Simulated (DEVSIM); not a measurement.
Device: Pt/Ta2O5/p-Si capacitor, at 300 K.

| layer (left to right) | material | thickness (nm) | Na (cm⁻³) |
|---|---|---|---|
| 1 | Ta2O5 | 5.40 | - |
| 2 | Si | 650 | 7.7e17 |

Metal gate on the left, work function 5.6 eV. Fixed charge at the semiconductor interface -2.8e10 cm⁻² (in units of +e); no interface traps.

The device is made up for the run: typed textbook-type constants, with dimensions and the other settings drawn at random. Values at 300 K.

```
parameter      Ta2O5       Si
-------------  -----  -------
gap (eV)         4.4    1.124
affinity (eV)    3.3     4.05
permittivity      24     11.7
Nc (cm⁻³)          -  2.86e19
Nv (cm⁻³)          -   3.1e19
```

Simulated with DEVSIM: 1D Poisson equation in equilibrium, Boltzmann statistics, complete ionisation; no quantum confinement or tunnelling. Metal contacts follow the ideal Schottky-Mott rule: no Fermi-level pinning, no interface dipoles.

Q: Tabulate band edges, carrier densities and field at 1.2 V on the gate.

A: Energies count from the Fermi level of the right contact; mesh points crowd at the junctions.

```csv
x (μm),Ec (eV),Ev (eV),n (cm⁻³),p (cm⁻³),field (V/cm)
0.000,1.100,-3.300,< 1e2,< 1e2,180000
0.0008501,1.115,-3.285,< 1e2,< 1e2,180000
0.002126,1.138,-3.262,< 1e2,< 1e2,180000
0.003602,1.165,-3.235,< 1e2,< 1e2,180000
0.005070,1.191,-3.209,< 1e2,< 1e2,180000
0.005868,0.464,-0.660,4.6e11,2.5e8,360000
0.007234,0.512,-0.612,7.2e10,1.6e9,340000
0.01121,0.638,-0.486,5.4e8,2.2e11,290000
0.01705,0.790,-0.334,1500000,7.6e13,230000
0.02777,0.963,-0.161,1900,6.2e16,99000
0.04895,1.027,-0.097,160,7.4e17,2300
0.1048,1.028,-0.096,150,7.7e17,≈ 0
0.1953,1.028,-0.096,150,7.7e17,≈ 0
0.3517,1.028,-0.096,150,7.7e17,≈ 0
0.5210,1.028,-0.096,150,7.7e17,≈ 0
0.5852,1.028,-0.096,150,7.7e17,≈ 0
0.6177,1.028,-0.096,150,7.7e17,≈ 0
0.6354,1.028,-0.096,150,7.7e17,≈ 0
0.6475,1.028,-0.096,150,7.7e17,≈ 0
0.6516,1.028,-0.096,150,7.7e17,≈ 0
0.6540,1.028,-0.096,150,7.7e17,≈ 0
0.6554,1.028,-0.096,150,7.7e17,≈ 0
```
